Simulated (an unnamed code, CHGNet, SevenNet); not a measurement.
**PbI2 (R-3m, No. 166): properties by level of theory**

```csv
level (code),equilibrium lattice constant a (Å),lattice parameter c (Å)
CHGNet 0.3.0,4.648,23.791
CHGNet-r²SCAN,4.615,22.206
SevenNet-0,4.677,23.939
SevenNet-l3i5,4.679,23.538
LDA (unnamed code),4.463,20.626
PBE (unnamed code),4.675,23.569
```

Caveats: LDA has no dispersion term either, though it tends to give short spacings of layers, chains or molecules (LDA); the cell comes from a level without a dispersion term, which matters for the spacing of layers, chains or molecules (PBE). The unnamed code's density-functional and Hartree–Fock values are scalar-relativistic unless marked +SOC, with PAW data made under PBE.

Computed values are for the static lattice.

The unnamed code is a program for electronic structure.
